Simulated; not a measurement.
# A computed series for TiB2: response to strain

Consider TiB2 (space group P6/mmm, No. 191; a = 3.017 Å, c = 3.185 Å). Axes: x lies along a and z along c of the hexagonal cell.

Strains are applied to the cell and any free atomic positions relax.

All numbers come from Kohn–Sham DFT with the PBEsol functional, run with PAW and 420 eV plane waves, no spin-orbit coupling.

Candidates:
(a) strain tensor (xx, yy, zz, yz, xz, xy) = (+2.60, −0.24, −0.92, −0.17, −0.07, −0.09) %
(b) strain tensor (xx, yy, zz, yz, xz, xy) = (+2.08, −2.21, −1.47, +0.24, −1.03, −0.06) %
(c) uniaxial strain ε_yy = −2.79 %

Notes on the quantities. energy relative to the base: free energy F.

### Question
Order them by energy relative to the base, highest first.

### Answer
(b) strain tensor (xx, yy, zz, yz, xz, xy) = (+2.08, −2.21, −1.47, +0.24, −1.03, −0.06) % (+21 meV/atom), (c) uniaxial strain ε_yy = −2.79 % (+15 meV/atom), (a) strain tensor (xx, yy, zz, yz, xz, xy) = (+2.60, −0.24, −0.92, −0.17, −0.07, −0.09) % (+11 meV/atom)

A case with no gap was solved on a k-mesh chosen for an insulator, which is coarse for it. Without a gap, meshes like the base's 13×13×10 leave anisotropic stresses uncertain by several tenths of a GPa, and small strain energies with them. Relaxations started from symmetric cells, and stability against distortions was not tested. All final runs are without spin polarisation.
